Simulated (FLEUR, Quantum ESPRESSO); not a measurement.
A FLEUR input for a self-consistent single point of LiAlO2 (R-3m, 4 atoms in the cell) (DFT, PBEsol, all-electron FLAPW (FLEUR), scalar-relativistic valence):

Input of the input generator:

```
scf LiAlO2
&input film=f /
2.6392197759 1.5237542481 8.8924275329
-2.6392197759 1.5237542481 8.8924275329
0.0000000000 -3.0475084962 8.8924275329
1.0
1.0 1.0 1.0

4
3 0.0000000000 0.0000000000 0.0000000000
13 0.5000000000 0.5000000000 0.5000000000
8 0.2386030000 0.2386030000 0.2386030000
8 0.7613970000 0.7613970000 0.7613970000

&comp jspins=1 /
&exco xctyp='PBEs' /
&kpt div1=9 div2=9 div3=9 /
&end /
```

```xml
<?xml version="1.0" encoding="UTF-8" standalone="no"?>
<fleurInput fleurInputVersion="0.39">
   <comment>
      scf LiAlO2                                                                                          
   </comment>
   <calculationSetup>
      <cutoffs Kmax="4.5" Gmax="15.8" GmaxXC="15.8" numbands="0"/>
      <scfLoop itmax="80" minDistance="0.00001" maxIterBroyd="25" imix="Anderson" alpha="0.05" precondParam="0.0" spinf="2.0"/>
      <coreElectrons ctail="T" frcor="F" kcrel="0" coretail_lmax="0"/>
      <xcFunctional name="PBEs" relativisticCorrections="F"/>
      <magnetism jspins="1"/>
      <soc l_soc="F" theta="0.0" phi="0.0" spav="F"/>
      <expertModes spex="0" secvar="F"/>
      <geometryOptimization l_f="T" forcealpha="1.0" forcemix="BFGS" epsdisp="0.00001" epsforce="0.00001"/>
      <ldaU l_linMix="F" mixParam="0.05" spinf="1.0"/>
   </calculationSetup>
   <cell>
      <bzIntegration valenceElectrons="16.0" mode="hist" fermiSmearingEnergy="0.0001">
         <kPointListSelection listName="default-1"/>
         <!-- k-points included here -->
         <xi:include xmlns:xi="http://www.w3.org/2001/XInclude" href="kpts.xml"> </xi:include>
      </bzIntegration>
      <!-- symmetry operations included here -->
      <xi:include xmlns:xi="http://www.w3.org/2001/XInclude" href="sym.xml"> </xi:include>
      <bulkLattice scale="1.0">
         <bravaisMatrix>
            <row-1>    2.6392197759000000     1.5237542480999999     8.8924275328999993</row-1>
            <row-2>   -2.6392197759000000     1.5237542480999999     8.8924275328999993</row-2>
            <row-3>    0.0000000000000000    -3.0475084961999999     8.8924275328999993</row-3>
         </bravaisMatrix>
      </bulkLattice>
   </cell>
   <atomSpecies>
      <species name="Lithium (Li)" element="Li" atomicNumber="3">
         <mtSphere radius="2.14" gridPoints="737" logIncrement="0.014"/>
         <atomicCutoffs lmax="8" lnonsphr="6"/>
         <electronConfig flipSpins="F">
            <coreConfig>(1s1/2)</coreConfig>
            <valenceConfig>(2s1/2)</valenceConfig>
            <stateOccupation state="(2s1/2)" spinUp="0.5" spinDown="0.5"/>
         </electronConfig>
         <energyParameters s="2" p="2" d="3" f="4"/>
      </species>
      <species name="Aluminum (Al)" element="Al" atomicNumber="13">
         <mtSphere radius="1.80" gridPoints="621" logIncrement="0.018"/>
         <atomicCutoffs lmax="8" lnonsphr="6"/>
         <electronConfig flipSpins="F">
            <coreConfig>(1s1/2) (2s1/2) (2p1/2) (2p3/2)</coreConfig>
            <valenceConfig>(3s1/2) (3p1/2) (3p3/2)</valenceConfig>
            <stateOccupation state="(3p1/2)" spinUp="0.1666666666667" spinDown="0.1666666666667"/>
            <stateOccupation state="(3p3/2)" spinUp="0.3333333333333" spinDown="0.3333333333333"/>
         </electronConfig>
         <energyParameters s="3" p="3" d="3" f="4"/>
      </species>
      <species name="Oxygen (O)" element="O" atomicNumber="8">
         <mtSphere radius="1.56" gridPoints="539" logIncrement="0.02"/>
         <atomicCutoffs lmax="6" lnonsphr="4"/>
         <electronConfig flipSpins="F">
            <coreConfig>(1s1/2)</coreConfig>
            <valenceConfig>(2s1/2) (2p1/2) (2p3/2)</valenceConfig>
            <stateOccupation state="(2p1/2)" spinUp="0.6666666666667" spinDown="0.6666666666667"/>
            <stateOccupation state="(2p3/2)" spinUp="1.3333333333333" spinDown="1.3333333333333"/>
         </electronConfig>
         <energyParameters s="2" p="2" d="3" f="4"/>
      </species>
   </atomSpecies>
   <atomGroups>
      <atomGroup species="Lithium (Li)">
         <relPos label="                   1">.0000000000 .0000000000 .0000000000</relPos>
         <force calculate="T" relaxXYZ="TTT"/>
      </atomGroup>
      <atomGroup species="Aluminum (Al)">
         <relPos label="                   2">1.000/2.000 1.000/2.000 1.000/2.000</relPos>
         <force calculate="T" relaxXYZ="TTT"/>
      </atomGroup>
      <atomGroup species="Oxygen (O)">
         <relPos label="                   3">.2386030000 .2386030000 .2386030000</relPos>
         <relPos label="                   4">-.2386030000 -.2386030000 -.2386030000</relPos>
         <force calculate="T" relaxXYZ="TTT"/>
      </atomGroup>
   </atomGroups>
   <output dos="F" band="F" slice="F">
      <checks vchk="F" cdinf="F"/>
      <bandDOS minEnergy="-.5*Htr" maxEnergy="0.5*Htr" sigma="0.015" storeEVData="T"/>
      <vacuumDOS vacdos="F" integ="F" star="F" nstars="0" locx1="0.0" locy1="0.0" locx2="0.0" locy2="0.0" nstm="0" tworkf="0.0"/>
      <unfoldingBand unfoldBand="F" supercellX="1" supercellY="1" supercellZ="1"/>
      <plotting iplot="0" polar="F">
         <plot TwoD="T" vec1="  1.0  0.0  0.0" vec2="  0.0  1.0  0.0" vec3="  0.0  0.0  1.0" zero="  0.0  0.0  0.0" file="plot"/>
      </plotting>
      <chargeDensitySlicing numkpt="0" minEigenval="0.0" maxEigenval="0.0" nnne="0" pallst="F"/>
      <specialOutput eonly="F"/>
      <magneticCircularDichroism mcd="F" energyLo="-10.0" energyUp="0.0"/>
   </output>
  <!-- We include the file relax.xml here to enable relaxations (see documentation) -->
  <xi:include xmlns:xi="http://www.w3.org/2001/XInclude" href="relax.xml"> <xi:fallback/> </xi:include>
</fleurInput>
```

**Question.** Translate this input to Quantum ESPRESSO.

**Answer.** This is the input that was run; spellings and numerical settings could be chosen otherwise.

```fortran
&CONTROL
 calculation = 'scf'
 prefix = 'pwscf'
 outdir = './tmp/'
 pseudo_dir = './'
 tprnfor = .true.
 tstress = .true.
/
&SYSTEM
 ibrav = 0
 nat = 4
 ntyp = 3
 ecutwfc = 85
 occupations = 'fixed'
 nbnd = 15
/
&ELECTRONS
 conv_thr = 1.0d-8
 mixing_beta = 0.5
/
ATOMIC_SPECIES
Li     6.9400  Li.upf
Al    26.9815  Al.upf
O     15.9990  O.upf
CELL_PARAMETERS {angstrom}
   1.396614960     0.806336023     4.705670000
  -1.396614960     0.806336023     4.705670000
   0.000000000    -1.612672046     4.705670000
ATOMIC_POSITIONS {crystal}
Li    0.000000000    0.000000000    0.000000000
Al    0.500000000    0.500000000    0.500000000
O     0.238603000    0.238603000    0.238603000
O     0.761397000    0.761397000    0.761397000
K_POINTS {automatic}
9 9 9  0 0 0
```

Basis, cutoffs, solver keys and any potentials are the target program's own. This input uses DFT, PBEsol, plane waves, PseudoDojo standard norm-conserving (PBESOL) pseudopotentials.

The starting cell comes from a database of computed structures (which also holds hypothetical and non-ambient phases and stackings), without a prior relaxation at this level.
